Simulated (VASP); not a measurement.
## ZrN: stress against strain

ZrN (rock salt, Fm-3m, 11.608 Å³/atom and stress up to 0.01 GPa in the relaxed cell, cube axes along x, y and z) under an equal strain ε along x and y, with z held. LDA in VASP (plane waves, PAW), 600 eV, 16×16×16 Γ-centred mesh, Methfessel-Paxton smearing 0.10 eV; ions are relaxed, or left where forces stay under 0.02 eV/Å, within the symmetry of each cell. Stress is positive for a compressed cell.

Here s stands for strain and y for stress xx.

```
strain (%)  stress xx (GPa)
----------  ---------------
-1.50                 12.11
-1.00                  7.80
-0.50                  3.78
0.00                   0.01
0.50                  -3.52
1.00                  -6.81
1.50                  -9.90
3.00                      ?
```

Task: Fit y against s with a straight line, and predict the withheld value at s = 3.00.

Result: Means: s 0, y 0.496. About the means, the sum of products is -51.275 and the sum of squares of s is 7.0000; the slope is their ratio. Least squares gives y = 0.496 - 7.3250·s. Residuals (row less fit): 0.626, -0.021, -0.379, -0.486, -0.353, 0.019, 0.591; standard error 0.500 (degrees of freedom: 5). The slope gives the elastic constants C11 + C12 = about 730 GPa. At the withheld row, y = 0.496 - 7.3250 × 3.0 = -21.479 GPa. The calculation gives -18.03 GPa, 3.449 GPa above the prediction (11.4 % of the range of y in the table). The row lies outside the fitted rows, so this is an extrapolation. From the scatter of the fitted rows alone, a prediction at this place has a standard error of 0.778 GPa, so the miss is 4.4 times that.

A polynomial of degree 2 through the 12 other runs of the series gives -17.68 there, so most of the miss is curvature that the fit leaves out. In a metal these values are sensitive to mesh and smearing; energies are taken to zero smearing, stresses follow the free energy. The runs aren't spin-polarised. For ZrN: the electron count is odd and the run is not spin-polarised, which forces a metal. Rows are the converged runs of the series near zero and its far end, less any whose ions stayed unrelaxed beside relaxed ones; series whose fitted rows scatter by over a few per cent of the range, as at a crossing or softening among them, aren't shown in this form. Most that stay on the fit to the last digits aren't either.
